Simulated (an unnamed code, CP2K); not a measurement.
One structure in several programs: Ba₂HfS₄ (I4/mmm, 7 atoms in the cell)

Self-consistent single point, at a second geometry (lattice scaled by 0.98). First geometry:

```
CELL_PARAMETERS angstrom
     -2.44317     2.44317     7.82901
      2.44317    -2.44317     7.82901
      2.44317     2.44317    -7.82901
ATOMIC_POSITIONS crystal
  Ba 0.35780 0.35780 0.00000
  Ba 0.64220 0.64220 0.00000
  Hf 0.00000 0.00000 0.00000
  S  0.50000 0.00000 0.50000
  S  0.00000 0.50000 0.50000
  S  0.83864 0.83864 0.00000
  S  0.16136 0.16136 0.00000
```

Shared settings, as the unnamed code writes them: kpoints.mp_grid.grid = 5 5 5; scf.occupations.method = fixed. Potentials and cutoffs stand in the table.

```csv
code,model,ΔF from the first geometry (meV/atom),pressure (GPa),largest force (eV/Å),gap on the mesh (eV),cutoff
unnamed code,"PBEsol, PAW files made with PBE",22.8,4.76,0.705,0.657,420 eV
CP2K,"PBEsol, GPW, DZVP-MOLOPT-SR-GTH basis, GTH-PBE potentials (GTH_POTENTIALS)",29.5,5.64,0.492,0.818,grid 500 Ry
```

Size of the force on each atom (eV/Å): Sizes of forces hide their directions.

```
code      Ba1    Ba2    Hf3     S4     S5     S6     S7
------  -----  -----  -----  -----  -----  -----  -----
unnamed  0.025  0.025  0.000  0.000  0.000  0.705  0.705
CP2K    0.051  0.051  0.000  0.000  0.000  0.492  0.492
```

Gaps are read on the mesh.

On the unnamed code's run: spin-orbit coupling is off.

The spread over the programs that give each value: ΔF from the first geometry within 6.7 meV/atom; pressure within 0.88 GPa; largest force within 0.213 eV/Å; gap on the mesh within 0.161 eV.

CP2K uses small atom-centred bases, whose incompleteness enters pressures, forces and empty levels differently from a plane-wave cutoff. The unnamed code's pressure is given at a fixed set of plane waves, as the other plane-wave codes print theirs; with its correction for the finite basis it is 4.79 GPa.

The starting cell comes from a database of computed structures (which also holds hypothetical and non-ambient phases and stackings), without a prior relaxation at this level. Its lattice was rescaled by a random factor within 2.5 % of one. For this run, on top of that: lattice scaled by 0.98.

Keys are those of the unnamed code.
